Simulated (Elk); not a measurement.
Short convergence ladders for FePt (P4mm, 2 atoms in the cell)

```
CELL_PARAMETERS angstrom
      2.73360     0.00000     0.00000
      0.00000     2.73360     0.00000
      0.00000     0.00000     3.72855
ATOMIC_POSITIONS crystal
  Fe 0.00000 0.00000 0.01341
  Pt 0.50000 0.50000 0.50000
```
Moments meant for the start (each program seeds them in its own way; μB, in the order of the atoms Fe Pt): 3.0 0.0.

Base method: Elk 10.2.4 with PBE, all-electron FP-LAPW, Elk's shipped species files, default APW+lo basis.

Base settings: xctype = 20; spinpol = true; swidth = 0.00367493 Ha; ngridk = 6 6 4; reducebf = 0.7; rmtscf = 0.87; nempty = 12 per atom; maxscl = 100; bfcmt = [[0.0, 0.0, -1.5], [0.0, 0.0, 0.0]].

Core times come from one kind of shared machine, to one figure; runs under 30 s give none.

**Shifted k-point meshes**

In this ladder: vkloff = 0.5 0.5 0.5.

Only quantities that move along the ladder and can be compared are tabulated.

```csv
ngridk,free energy less the last step's (meV/atom)
2 2 2,-655.58
3 3 3,-36.97
5 5 4,-22.39
10 10 8,0.00
```

Coarsest ngridk that holds the free energy within 5 meV/atom: not settled: the last two steps still differ by 22 meV/atom, over half the tolerance, so the ladder does not show it.

**The setting nempty**

The mesh stays at the base's, so the ladder's end is converged at best in this setting alone.

Only quantities that move along the ladder and can be compared are tabulated.

| nempty | free energy less the last step's (meV/atom) | core time / last (rough) |
|---|---|---|
| 1 per atom | 1.32 | 0.4 |
| 4 per atom | 0.11 | 0.5 |
| 12 per atom | 0.14 | 0.6 |
| 30 per atom | 0.00 | 1 |

Coarsest nempty that holds the free energy within 0.5 meV/atom of the last step, with all finer ones: 4 per atom; the step before is off by 1.3 meV/atom.

On the base run: the starting cell has typed, rounded lattice constants, without a prior relaxation at this level. Its lattice was rescaled by up to half a per cent. One atom was moved a little off its site on purpose. The starting moments vanished: the run ended non-magnetic, which need not be the lowest state. Values depend on the basis (sphere radii, cutoffs, local orbitals), which need not be converged. Without a gap this mesh is coarse (it stands for a supercell whose shortest vector is 15 Å).
